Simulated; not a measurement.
Start of a relaxation of NiAl (1 1 0) on rock-salt MgO (0 0 1) (film strained to the substrate, started from cuts of the bulks and a machine-learned relaxation; slabs Mg32O32 and Al15Ni15), prepared with a machine-learned potential:

```yaml
crystal:
  lattice:
    - [12.03106, 0.00000, 0.00297]
    - [0.00000, 3.00777, 0.00000]
    - [0.00719, -1.50388, 30.47218]
  atoms:
    - { symbol: Mg, position: [0.75050, 0.06760, 0.13519] }
    - { symbol: Mg, position: [0.50011, 0.06764, 0.13529] }
    - { symbol: Mg, position: [0.24995, 0.06757, 0.13515] }
    - { symbol: Mg, position: [0.00027, 0.06752, 0.13504] }
    - { symbol: Mg, position: [0.87517, 0.53292, 0.06584] }
    - { symbol: Mg, position: [0.62523, 0.53322, 0.06644] }
    - { symbol: Mg, position: [0.37540, 0.53314, 0.06628] }
    - { symbol: Mg, position: [0.12546, 0.53289, 0.06578] }
    - { symbol: Mg, position: [0.75006, 0.13731, 0.27463] }
    - { symbol: Mg, position: [0.50003, 0.13731, 0.27464] }
    - { symbol: Mg, position: [0.24999, 0.13731, 0.27463] }
    - { symbol: Mg, position: [0.00003, 0.13731, 0.27462] }
    - { symbol: Mg, position: [0.87522, 0.60251, 0.20501] }
    - { symbol: Mg, position: [0.62521, 0.60254, 0.20507] }
    - { symbol: Mg, position: [0.37506, 0.60255, 0.20507] }
    - { symbol: Mg, position: [0.12509, 0.60251, 0.20500] }
    - { symbol: Mg, position: [0.74978, 0.20697, 0.41395] }
    - { symbol: Mg, position: [0.49992, 0.20697, 0.41396] }
    - { symbol: Mg, position: [0.24994, 0.20693, 0.41389] }
    - { symbol: Mg, position: [0.99979, 0.20694, 0.41389] }
    - { symbol: Mg, position: [0.87494, 0.67217, 0.34433] }
    - { symbol: Mg, position: [0.62497, 0.67218, 0.34434] }
    - { symbol: Mg, position: [0.37501, 0.67217, 0.34433] }
    - { symbol: Mg, position: [0.12497, 0.67217, 0.34433] }
    - { symbol: Mg, position: [0.74983, 0.27656, 0.55312] }
    - { symbol: Mg, position: [0.49954, 0.27659, 0.55318] }
    - { symbol: Mg, position: [0.24960, 0.27634, 0.55269] }
    - { symbol: Mg, position: [0.99977, 0.27626, 0.55252] }
    - { symbol: Mg, position: [0.87450, 0.74188, 0.48377] }
    - { symbol: Mg, position: [0.62473, 0.74196, 0.48392] }
    - { symbol: Mg, position: [0.37505, 0.74191, 0.48381] }
    - { symbol: Mg, position: [0.12489, 0.74184, 0.48367] }
    - { symbol: O, position: [0.87528, 0.56805, 0.13610] }
    - { symbol: O, position: [0.62525, 0.56812, 0.13625] }
    - { symbol: O, position: [0.37509, 0.56811, 0.13622] }
    - { symbol: O, position: [0.12520, 0.56804, 0.13608] }
    - { symbol: O, position: [0.75033, 0.03302, 0.06604] }
    - { symbol: O, position: [0.50023, 0.03307, 0.06615] }
    - { symbol: O, position: [0.25028, 0.03300, 0.06600] }
    - { symbol: O, position: [0.00034, 0.03300, 0.06599] }
    - { symbol: O, position: [0.87505, 0.63739, 0.27479] }
    - { symbol: O, position: [0.62504, 0.63739, 0.27480] }
    - { symbol: O, position: [0.37501, 0.63739, 0.27480] }
    - { symbol: O, position: [0.12501, 0.63739, 0.27479] }
    - { symbol: O, position: [0.75021, 0.10271, 0.20541] }
    - { symbol: O, position: [0.50012, 0.10272, 0.20544] }
    - { symbol: O, position: [0.25007, 0.10271, 0.20540] }
    - { symbol: O, position: [0.00015, 0.10269, 0.20537] }
    - { symbol: O, position: [0.87479, 0.70677, 0.41355] }
    - { symbol: O, position: [0.62485, 0.70679, 0.41359] }
    - { symbol: O, position: [0.37493, 0.70677, 0.41356] }
    - { symbol: O, position: [0.12487, 0.70676, 0.41353] }
    - { symbol: O, position: [0.74995, 0.17209, 0.34417] }
    - { symbol: O, position: [0.49999, 0.17210, 0.34418] }
    - { symbol: O, position: [0.24999, 0.17209, 0.34416] }
    - { symbol: O, position: [0.99996, 0.17209, 0.34416] }
    - { symbol: O, position: [0.87467, 0.77646, 0.55292] }
    - { symbol: O, position: [0.62466, 0.77648, 0.55297] }
    - { symbol: O, position: [0.37472, 0.77648, 0.55296] }
    - { symbol: O, position: [0.12476, 0.77641, 0.55282] }
    - { symbol: O, position: [0.74972, 0.24143, 0.48286] }
    - { symbol: O, position: [0.49980, 0.24144, 0.48288] }
    - { symbol: O, position: [0.24991, 0.24138, 0.48274] }
    - { symbol: O, position: [0.99975, 0.24136, 0.48271] }
    - { symbol: Al, position: [0.31295, 0.33902, 0.67803] }
    - { symbol: Al, position: [0.64595, 0.33905, 0.67810] }
    - { symbol: Al, position: [0.97919, 0.33893, 0.67787] }
    - { symbol: Ni, position: [0.14619, 0.84146, 0.68292] }
    - { symbol: Ni, position: [0.47947, 0.84137, 0.68274] }
    - { symbol: Ni, position: [0.81232, 0.84150, 0.68300] }
    - { symbol: Al, position: [0.14590, 0.37238, 0.74476] }
    - { symbol: Al, position: [0.47930, 0.37235, 0.74470] }
    - { symbol: Al, position: [0.81266, 0.37240, 0.74480] }
    - { symbol: Ni, position: [0.97929, 0.87193, 0.74386] }
    - { symbol: Ni, position: [0.31255, 0.87197, 0.74395] }
    - { symbol: Ni, position: [0.64602, 0.87202, 0.74404] }
    - { symbol: Al, position: [0.97928, 0.40471, 0.80942] }
    - { symbol: Al, position: [0.31250, 0.40474, 0.80948] }
    - { symbol: Al, position: [0.64572, 0.40478, 0.80955] }
    - { symbol: Ni, position: [0.81250, 0.90474, 0.80948] }
    - { symbol: Ni, position: [0.14589, 0.90476, 0.80952] }
    - { symbol: Ni, position: [0.47911, 0.90472, 0.80944] }
    - { symbol: Al, position: [0.81234, 0.43708, 0.87416] }
    - { symbol: Al, position: [0.14570, 0.43713, 0.87426] }
    - { symbol: Al, position: [0.47910, 0.43710, 0.87420] }
    - { symbol: Ni, position: [0.64571, 0.93755, 0.87510] }
    - { symbol: Ni, position: [0.97898, 0.93746, 0.87492] }
    - { symbol: Ni, position: [0.31245, 0.93751, 0.87501] }
    - { symbol: Al, position: [0.64581, 0.47055, 0.94109] }
    - { symbol: Al, position: [0.97905, 0.47043, 0.94086] }
    - { symbol: Al, position: [0.31205, 0.47047, 0.94093] }
    - { symbol: Ni, position: [0.47881, 0.96802, 0.93604] }
    - { symbol: Ni, position: [0.81268, 0.96798, 0.93596] }
    - { symbol: Ni, position: [0.14553, 0.96811, 0.93622] }
```

These are PBE (plane waves to 420 eV, PAW) values and carry that method's errors. Scalar-relativistic, without spin–orbit coupling; the runs are not spin-polarised. Its k-point mesh 2×9×1, Fermi–Dirac width 0.05 eV.

Held fixed: cell quantities a, b, gamma; free forces relaxed under 0.04 eV/Å.

What does it relax into, and how much energy is released?

The energy falls by 0.366 eV, and the end has space group P-1, though it is very close to C2/m. The near-mirror symmetry keeps the film in its starting registry along b, with Al rows over Mg rows and Ni rows over O rows. Other registries were not tried here and may lie lower.

```yaml
crystal:
  lattice:
    - [12.03106, 0.00000, 0.00147]
    - [0.00000, 3.00776, 0.00005]
    - [0.00357, -1.50337, 29.83452]
  atoms:
    - { symbol: Mg, position: [0.75036, 0.06573, 0.13135] }
    - { symbol: Mg, position: [0.49999, 0.06591, 0.13171] }
    - { symbol: Mg, position: [0.24987, 0.06547, 0.13083] }
    - { symbol: Mg, position: [0.00020, 0.06529, 0.13047] }
    - { symbol: Mg, position: [0.87343, 0.52990, 0.05965] }
    - { symbol: Mg, position: [0.62451, 0.53077, 0.06138] }
    - { symbol: Mg, position: [0.37676, 0.53040, 0.06065] }
    - { symbol: Mg, position: [0.12590, 0.52955, 0.05894] }
    - { symbol: Mg, position: [0.75015, 0.13694, 0.27386] }
    - { symbol: Mg, position: [0.49996, 0.13697, 0.27391] }
    - { symbol: Mg, position: [0.24989, 0.13690, 0.27379] }
    - { symbol: Mg, position: [0.00008, 0.13688, 0.27374] }
    - { symbol: Mg, position: [0.87540, 0.60124, 0.20242] }
    - { symbol: Mg, position: [0.62520, 0.60142, 0.20277] }
    - { symbol: Mg, position: [0.37473, 0.60134, 0.20263] }
    - { symbol: Mg, position: [0.12492, 0.60117, 0.20227] }
    - { symbol: Mg, position: [0.74960, 0.20824, 0.41654] }
    - { symbol: Mg, position: [0.50008, 0.20831, 0.41669] }
    - { symbol: Mg, position: [0.25027, 0.20814, 0.41634] }
    - { symbol: Mg, position: [0.99980, 0.20806, 0.41619] }
    - { symbol: Mg, position: [0.87485, 0.67254, 0.34510] }
    - { symbol: Mg, position: [0.62492, 0.67260, 0.34522] }
    - { symbol: Mg, position: [0.37511, 0.67258, 0.34518] }
    - { symbol: Mg, position: [0.12504, 0.67252, 0.34505] }
    - { symbol: Mg, position: [0.75157, 0.27958, 0.55931] }
    - { symbol: Mg, position: [0.49910, 0.27993, 0.56002] }
    - { symbol: Mg, position: [0.24824, 0.27908, 0.55831] }
    - { symbol: Mg, position: [0.00049, 0.27871, 0.55758] }
    - { symbol: Mg, position: [0.87464, 0.74375, 0.48761] }
    - { symbol: Mg, position: [0.62480, 0.74419, 0.48849] }
    - { symbol: Mg, position: [0.37513, 0.74401, 0.48813] }
    - { symbol: Mg, position: [0.12501, 0.74357, 0.48725] }
    - { symbol: O, position: [0.87535, 0.56554, 0.13098] }
    - { symbol: O, position: [0.62518, 0.56599, 0.13188] }
    - { symbol: O, position: [0.37489, 0.56580, 0.13150] }
    - { symbol: O, position: [0.12500, 0.56535, 0.13059] }
    - { symbol: O, position: [0.74906, 0.02994, 0.05973] }
    - { symbol: O, position: [0.50059, 0.03023, 0.06030] }
    - { symbol: O, position: [0.25128, 0.02948, 0.05880] }
    - { symbol: O, position: [0.99966, 0.02914, 0.05812] }
    - { symbol: O, position: [0.87515, 0.63691, 0.27380] }
    - { symbol: O, position: [0.62507, 0.63696, 0.27391] }
    - { symbol: O, position: [0.37489, 0.63694, 0.27386] }
    - { symbol: O, position: [0.12497, 0.63689, 0.27375] }
    - { symbol: O, position: [0.75040, 0.10133, 0.20260] }
    - { symbol: O, position: [0.49992, 0.10141, 0.20275] }
    - { symbol: O, position: [0.24973, 0.10123, 0.20239] }
    - { symbol: O, position: [0.00021, 0.10116, 0.20226] }
    - { symbol: O, position: [0.87460, 0.70815, 0.41636] }
    - { symbol: O, position: [0.62479, 0.70832, 0.41671] }
    - { symbol: O, position: [0.37527, 0.70825, 0.41657] }
    - { symbol: O, position: [0.12508, 0.70807, 0.41621] }
    - { symbol: O, position: [0.74985, 0.17257, 0.34517] }
    - { symbol: O, position: [0.50003, 0.17260, 0.34521] }
    - { symbol: O, position: [0.25011, 0.17254, 0.34510] }
    - { symbol: O, position: [0.99993, 0.17252, 0.34506] }
    - { symbol: O, position: [0.87594, 0.77954, 0.55924] }
    - { symbol: O, position: [0.62534, 0.78034, 0.56084] }
    - { symbol: O, position: [0.37372, 0.78000, 0.56016] }
    - { symbol: O, position: [0.12441, 0.77925, 0.55866] }
    - { symbol: O, position: [0.74965, 0.24394, 0.48798] }
    - { symbol: O, position: [0.50000, 0.24413, 0.48837] }
    - { symbol: O, position: [0.25011, 0.24368, 0.48746] }
    - { symbol: O, position: [0.99982, 0.24349, 0.48708] }
    - { symbol: Al, position: [0.31415, 0.33623, 0.67234] }
    - { symbol: Al, position: [0.64511, 0.33590, 0.67169] }
    - { symbol: Al, position: [0.97849, 0.33657, 0.67304] }
    - { symbol: Ni, position: [0.14614, 0.83817, 0.67624] }
    - { symbol: Ni, position: [0.47956, 0.83929, 0.67849] }
    - { symbol: Ni, position: [0.81204, 0.83873, 0.67736] }
    - { symbol: Al, position: [0.14613, 0.37033, 0.74062] }
    - { symbol: Al, position: [0.47943, 0.37111, 0.74218] }
    - { symbol: Al, position: [0.81207, 0.37072, 0.74140] }
    - { symbol: Ni, position: [0.97923, 0.87134, 0.74264] }
    - { symbol: Ni, position: [0.31247, 0.87150, 0.74295] }
    - { symbol: Ni, position: [0.64593, 0.87168, 0.74332] }
    - { symbol: Al, position: [0.97916, 0.40460, 0.80920] }
    - { symbol: Al, position: [0.31250, 0.40474, 0.80948] }
    - { symbol: Al, position: [0.64584, 0.40488, 0.80976] }
    - { symbol: Ni, position: [0.81250, 0.90474, 0.80948] }
    - { symbol: Ni, position: [0.14584, 0.90430, 0.80860] }
    - { symbol: Ni, position: [0.47916, 0.90518, 0.81036] }
    - { symbol: Al, position: [0.81293, 0.43876, 0.87757] }
    - { symbol: Al, position: [0.14557, 0.43837, 0.87679] }
    - { symbol: Al, position: [0.47887, 0.43915, 0.87834] }
    - { symbol: Ni, position: [0.64577, 0.93814, 0.87632] }
    - { symbol: Ni, position: [0.97907, 0.93780, 0.87564] }
    - { symbol: Ni, position: [0.31253, 0.93798, 0.87601] }
    - { symbol: Al, position: [0.64651, 0.47291, 0.94592] }
    - { symbol: Al, position: [0.97989, 0.47358, 0.94727] }
    - { symbol: Al, position: [0.31085, 0.47325, 0.94662] }
    - { symbol: Ni, position: [0.47886, 0.97132, 0.94273] }
    - { symbol: Ni, position: [0.81296, 0.97075, 0.94160] }
    - { symbol: Ni, position: [0.14544, 0.97019, 0.94047] }
```
